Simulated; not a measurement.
Consider EuO in the rock salt structure (space group Fm-3m, No. 225; a = 5.0616 Å; ferromagnetic). Axes: x, y, z lie along the cube axes.

The values are results of Kohn–Sham DFT with the PBE functional, run with PAW and 420 eV plane waves, no spin-orbit coupling, not measurements.

Before the change:

```
Property                              Result
-----------------------------  -------------
Magnetic state                 ferromagnetic
Largest site moment                  6.58 μB
Shortest interatomic distance       253.1 pm
Band gap                                zero
```

The change: a free-standing slab of 2 layers (4 atoms, 2 a layer) is cut normal to the z axis, with 15 Å of vacuum and the in-plane cell held at bulk.

How does this affect the excess energy per area of both faces, magnetic state, largest site moment, shortest interatomic distance and band gap?

The excess energy per area of both faces (slab less bulk energy over the cell's area: twice a surface energy) is 0.97 J/m² (uncertain by up to 0.05 J/m²); the magnetic state remains ferromagnetic; the largest site moment drops by 0.07 μB to 6.51 μB; the shortest interatomic distance shrinks by 17.9 pm to 235.2 pm; the band gap stays zero.

The magnetic state is the one reached from the starting moments; the real material's order can differ, and small cells can't hold many antiferromagnetic ones. The state of the 4f shell was not checked for lower solutions. Slab and bulk use different k-meshes, which limits the precision of the excess energy. No phonon test of stability was made. No Hubbard U is applied, and correlation can decide whether such a compound is a metal.
